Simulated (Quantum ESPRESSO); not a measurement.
Checking a run of Quantum ESPRESSO on PbTiO3 (Pm-3m, 5 atoms in the cell). The aim is a self-consistent single point with DFT, PBE, plane waves, SSSP 1.1.2 efficiency (PBE) pseudopotentials.

Cell that was meant: a = 3.9521 Å, b = 3.9521 Å, c = 3.9521 Å, α = 90.00°, β = 90.00°, γ = 90.00°.

Part of the input:

```fortran
  ecutrho = 440,
  occupations = 'smearing',
  smearing = 'fd',
  degauss = 0.1,
/
&electrons
  conv_thr = 1.0e-11,
```

The program printed (abridged):

```
     file Pb.pbe-dn-kjpaw_psl.0.2.2.UPF: wavefunction(s)  6S renormalized
   [... lines left out ...]
        k(    2) = (   0.0000000   0.0000000   0.1250000), wk =   0.0234375
        k(    3) = (   0.0000000   0.0000000   0.2500000), wk =   0.0234375
   [... 32 lines left out ...]

     Dense  grid:    64973 G-vectors     FFT dimensions: (  50,  50,  50)

     Smooth grid:    22983 G-vectors     FFT dimensions: (  36,  36,  36)

     Initial potential from superposition of free atoms

     starting charge      42.9976, renormalised to      44.0000

     negative rho (up, down):  1.060E-03 0.000E+00
     Self-consistent Calculation

     iteration #  1     ecut=    55.00 Ry     beta= 0.30

     negative rho (up, down):  6.722E-04 0.000E+00

     total energy              =   -1115.29613056 Ry
     estimated scf accuracy    <       1.16850498 Ry

     iteration #  2     ecut=    55.00 Ry     beta= 0.30

     negative rho (up, down):  6.667E-04 0.000E+00

     total energy              =   -1115.45118538 Ry
     estimated scf accuracy    <       0.08339221 Ry

     iteration #  3     ecut=    55.00 Ry     beta= 0.30

     negative rho (up, down):  6.570E-04 0.000E+00

     total energy              =   -1115.48064999 Ry
     estimated scf accuracy    <       0.02472667 Ry

   [... 25 blocks of this kind left out ...]

     iteration # 29     ecut=    55.00 Ry     beta= 0.30

     negative rho (up, down):  6.361E-04 0.000E+00

     total energy              =   -1115.48554653 Ry
     estimated scf accuracy    <          4.4E-11 Ry

     iteration # 30     ecut=    55.00 Ry     beta= 0.30

     negative rho (up, down):  6.361E-04 0.000E+00
     End of self-consistent calculation

     the Fermi energy is    12.3067 ev

!    total energy              =   -1115.48554653 Ry
     estimated scf accuracy    <          5.3E-12 Ry
     smearing contrib. (-TS)   =      -0.68718302 Ry
     internal energy E=F+TS    =   -1114.79836350 Ry

     convergence has been achieved in  30 iterations

     negative rho (up, down):  6.361E-04 0.000E+00

     Forces acting on atoms (cartesian axes, Ry/au):

     atom    1 type  1   force =     0.00000000    0.00000000    0.00000000
   [... zero for the other atoms too ...]

     Total force =     0.000000     Total SCF correction =     0.000000

     negative rho (up, down):  6.361E-04 0.000E+00
          total   stress  (Ry/bohr**3)                   (kbar)     P=      159.31
   0.00108297   0.00000000   0.00000000          159.31        0.00        0.00
   0.00000000   0.00108297   0.00000000            0.00      159.31        0.00
   0.00000000   0.00000000   0.00108297            0.00        0.00      159.31

   JOB DONE.
```

Q: Can these results be used? Check the input.

A: The run is not sound. The fault is a smearing width that is far too large. A width of many tenths of an electronvolt moves electrons far across the Fermi level or the gap, and the free energy and its derivatives carry a large smearing term. To fix it, use a width small against the gap or band features. The run converged in 30 iterations without an error; against the sound input the free energy drops by 746 meV/atom, the pressure goes from 1.76 to 15.93 GPa and no clean gap remains on the mesh (levels overlap or are partly filled), against 1.65 eV before. The full log also holds: “c_bands:  1 eigenvalues not converged” and “c_bands:  2 eigenvalues not converged”.

An input that runs soundly differs in these lines (not the only fix; some lines may just follow from the change or write a value another way):
```diff
-  degauss = 0.1,
+  degauss = 0.000734986,
```

With that input, the run converged in 28 iterations: free energy E − TS -15173.2226 eV; top of the valence band (on the code's own zero) 10.83 eV; gap on the k-point mesh 1.65 eV; pressure 1.76 GPa (DFT, PBE, plane waves, SSSP 1.1.2 efficiency (PBE) pseudopotentials).

On the sound input: the starting cell has typed, rounded lattice constants, without a prior relaxation at this level. Its lattice was rescaled by a random factor within 2.5 % of one. Spin-orbit coupling is off.
